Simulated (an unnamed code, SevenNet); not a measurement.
AlB2-type YSi₂: c axis length by level of theory

No measured value is used here. The cell is an idealised one with every silicon site filled; real AlB2-type yttrium silicide has silicon vacancies, so its axes can differ clearly from these.

Problem. Put these levels in order of the c axis length that they give for AlB2-type YSi₂, smallest first: LDA (unnamed code), PBE-D4 (unnamed code), SevenNet-l3i5 (SevenNet).

Solution. LDA (3.860 Å), PBE-D4 (3.894 Å), SevenNet-l3i5 (3.967 Å)

SevenNet-l3i5, LDA, PBE-D4: the relaxation could not lower the start's symmetry, so the cell can be a saddle point above a distorted one. The unnamed code's density-functional and Hartree–Fock values are scalar-relativistic unless marked +SOC, with PAW data made under PBE.

Machine-learned potentials (SevenNet-l3i5) are trained on DFT data, which may include these solids.
